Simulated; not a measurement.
Surface energy of the (320) surface of fcc La in its 1x1 cell, outermost plane spacing 0.73 Å in the ideal cut, worked from total energies, which count from the potentials' own zero.

These are PBE (plane waves to 420 eV, PAW) values and carry that method's errors.

Model: 15-atom slab, 10.3 Å thick at the start (thin: gaps and levels are the slab's own), 8x4x1 mesh, Fermi-Dirac 0.1 eV, dipole correction, all atoms relaxed; held to the part of the start's symmetry that mesh and held atoms allow; no spin, no spin-orbit, no U.

| quantity | value |
|---|---|
| slab, La15 | -93746.1140 eV |
| bulk cell, La, on the slab's in-plane mesh | -6250.0919 eV |
| area of one face | 50.357 Å² |

Problem. What surface energy follows, as the mean over the slab's two faces?

Solution. the slab holds N = 15 bulk cells, so E(slab) − N·E(bulk) = 5.264 eV. Divided by 2A = 100.71 Å² this is 52.3 meV/Å², and with 1 eV/Å² = 16.02 J/m², γ = 0.84 J/m².
